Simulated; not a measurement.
## Parameter sweep on a (101) slab of TiPt3 (cut from a parent of space group no. 221; 16 atoms in the cell)

```yaml
crystal:
  lattice:
    - [3.86566, 0.00000, 0.00000]
    - [0.00000, 5.46687, 0.00000]
    - [0.00000, 0.00000, 25.71270]
  atoms:
    - { symbol: Ti, position: [0.00000, 0.62500, 0.36509] }
    - { symbol: Ti, position: [0.00000, 0.12500, 0.47302] }
    - { symbol: Ti, position: [0.00000, 0.62500, 0.58094] }
    - { symbol: Ti, position: [0.00000, 0.12500, 0.68887] }
    - { symbol: Pt, position: [0.50000, 0.87500, 0.31113] }
    - { symbol: Pt, position: [0.50000, 0.37500, 0.31113] }
    - { symbol: Pt, position: [0.00000, 0.12500, 0.36509] }
    - { symbol: Pt, position: [0.50000, 0.37500, 0.41905] }
    - { symbol: Pt, position: [0.50000, 0.87500, 0.41905] }
    - { symbol: Pt, position: [0.00000, 0.62500, 0.47302] }
    - { symbol: Pt, position: [0.50000, 0.87500, 0.52698] }
    - { symbol: Pt, position: [0.50000, 0.37500, 0.52698] }
    - { symbol: Pt, position: [0.00000, 0.12500, 0.58094] }
    - { symbol: Pt, position: [0.50000, 0.37500, 0.63491] }
    - { symbol: Pt, position: [0.50000, 0.87500, 0.63491] }
    - { symbol: Pt, position: [0.00000, 0.62500, 0.68887] }
```

Base run A: PBE, PAW files, self-consistent single point.

Its settings: basis.ecutwfc = 30.9 Ry; kpoints.mp_grid.grid = 7 5 1; hamiltonian.xc = pbe; hamiltonian.pseudopotentials = {kind: paw} (the program's default PAW files); scf.occupations.method = gaussian; scf.occupations.width = 0.01 Ry.

The starting cell comes from a database of computed structures (which also holds hypothetical and non-ambient phases and stackings), without a prior relaxation at this level. The slab is cut from that crystal, and its faces are unrelaxed. Its lattice was rescaled in the plane by a random factor within 2.5 % of one. Spin polarisation is off. The two faces of this cut differ, and no dipole correction was used. In the base run, forces exceed 1 eV/Å.

ΔF is the free energy per atom less that of run A. 

| run | scf.occupations.width | ΔF (meV/atom) | largest force (eV/Å) | TS (meV/atom) |
|---|---|---|---|---|
| A | 0.01 Ry | 0.00 | 1.366 | 8.2 |
| B | 0.0001 Ry | 5.2 | 1.350 | 0.0 |
| C | 0.0007 Ry | 5.1 | 1.347 | 0.2 |
| D | 0.0018 Ry | 4.7 | 1.344 | 0.6 |
| E | 0.0037 Ry | 4.0 | 1.341 | 1.7 |
| F | 0.0073 Ry | 2.00 | 1.354 | 4.8 |
| G | 0.011 Ry | -0.86 | 1.371 | 9.8 |
| H | 0.0147 Ry | -4.6 | 1.391 | 16.7 |
| I | 0.022 Ry | -14.7 | 1.430 | 36.2 |
| J | 0.0367 Ry | -46.9 | 1.469 | 100.4 |
| K | 0.0588 Ry | -126.5 | 1.413 | 264.4 |

Run F against A: The free energy rises by 2.0 meV/atom and the largest force goes from 1.366 to 1.354 eV/Å.

Run B against A: The free energy rises by 5.2 meV/atom and the largest force goes from 1.366 to 1.350 eV/Å.

Keys are those of the program.
